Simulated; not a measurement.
Consider GaS in the beta-GaS type structure (space group P6_3/mmc, No. 194; a = 3.579 Å, c = 15.565 Å; layered, stacked along the Cartesian z axis).

All numbers come from r2SCAN+rVV10, spin-orbit coupling left out.

One change was made to it. Results:

```json
[
 {"quantity": "lattice parameter a", "base": "3.579 Å", "after": "3.392 Å"},
 {"quantity": "band gap", "base": "1.86 eV", "after": "0.76 eV"}
]
```

Problem. Which change produced these results?
A. pressure 15 GPa
B. pressure 0.9 GPa
C. pressure 2.1 GPa
D. pressure 4.5 GPa
E. pressure −1 GPa

Solution. A, pressure 15 GPa. For comparison, the band gap in the other runs: pressure 4.5 GPa gives 1.43 eV; pressure 0.9 GPa gives 1.75 eV; pressure 2.1 GPa gives 1.64 eV; pressure −1 GPa gives 2.11 eV.

Load acts through the strain it causes; cell and atoms are relaxed under it. Stability against distortions was not tested. No other phases were tried under pressure.
